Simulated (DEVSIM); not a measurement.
Structure: TiN/SiON/p-GaAs capacitor, at 250 K.

```
layer (left to right)  material  thickness (nm)  Na (cm⁻³)
---------------------  --------  --------------  ---------
1                          SiON            4.50          -
2                          GaAs            5300     1.5e16
```

Metal gate on the left, work function 4.7 eV. Fixed charge at the semiconductor interface 3.1e11 cm⁻² (in units of +e); no interface traps.

The device is made up for the run: typed textbook-type constants, with dimensions and the other settings drawn at random. Values at 300 K; Nc and Nv go as T^1.5, mobilities as T to minus their exponent, the gap by Varshni's rule with the affinity fixed.

```tsv
parameter	SiON	GaAs
gap (eV)	7	1.424
affinity (eV)	1.4	4.07
permittivity	5.5	12.9
Nc (cm⁻³)	-	4.7e17
Nv (cm⁻³)	-	9e18
Varshni α (eV/K)	-	0.000541
Varshni β (K)	-	204
```

DEVSIM, 1D Poisson equation in equilibrium, Boltzmann statistics, complete ionisation; no quantum confinement or tunnelling. Metal contacts follow the ideal Schottky-Mott rule: no Fermi-level pinning, no interface dipoles.

### Question
Tabulate band edges, carrier densities and field at 0.1 V on the gate.

### Answer
Energies count from the Fermi level of the right contact; mesh points crowd at the junctions.

| x (μm) | Ec (eV) | Ev (eV) | n (cm⁻³) | p (cm⁻³) | field (V/cm) |
|---|---|---|---|---|---|
| 0.000 | 3.200 | -3.800 | < 1e2 | < 1e2 | 30000 |
| 0.001103 | 3.203 | -3.797 | < 1e2 | < 1e2 | 30000 |
| 0.002683 | 3.208 | -3.792 | < 1e2 | < 1e2 | 30000 |
| 0.004005 | 3.212 | -3.788 | < 1e2 | < 1e2 | 30000 |
| 0.005625 | 0.550 | -0.896 | 3000000 | < 1e2 | 56000 |
| 0.008322 | 0.565 | -0.881 | 1500000 | < 1e2 | 55000 |
| 0.01458 | 0.599 | -0.847 | 300000 | < 1e2 | 54000 |
| 0.03547 | 0.707 | -0.739 | 2000 | 8700 | 50000 |
| 0.07338 | 0.880 | -0.566 | < 1e2 | 2.7e7 | 42000 |
| 0.1613 | 1.165 | -0.281 | < 1e2 | 1.5e13 | 23000 |
| 0.3477 | 1.313 | -0.133 | < 1e2 | 1.4e16 | 410 |
| 1.022 | 1.314 | -0.132 | < 1e2 | 1.5e16 | ≈ 0 |
| 2.224 | 1.314 | -0.132 | < 1e2 | 1.5e16 | ≈ 0 |
| 3.865 | 1.314 | -0.132 | < 1e2 | 1.5e16 | ≈ 0 |
| 4.802 | 1.314 | -0.132 | < 1e2 | 1.5e16 | ≈ 0 |
| 5.074 | 1.314 | -0.132 | < 1e2 | 1.5e16 | ≈ 0 |
| 5.203 | 1.314 | -0.132 | < 1e2 | 1.5e16 | ≈ 0 |
| 5.259 | 1.314 | -0.132 | < 1e2 | 1.5e16 | ≈ 0 |
| 5.290 | 1.314 | -0.132 | < 1e2 | 1.5e16 | ≈ 0 |
| 5.298 | 1.314 | -0.132 | < 1e2 | 1.5e16 | ≈ 0 |
| 5.302 | 1.314 | -0.132 | < 1e2 | 1.5e16 | ≈ 0 |
| 5.304 | 1.314 | -0.132 | < 1e2 | 1.5e16 | ≈ 0 |
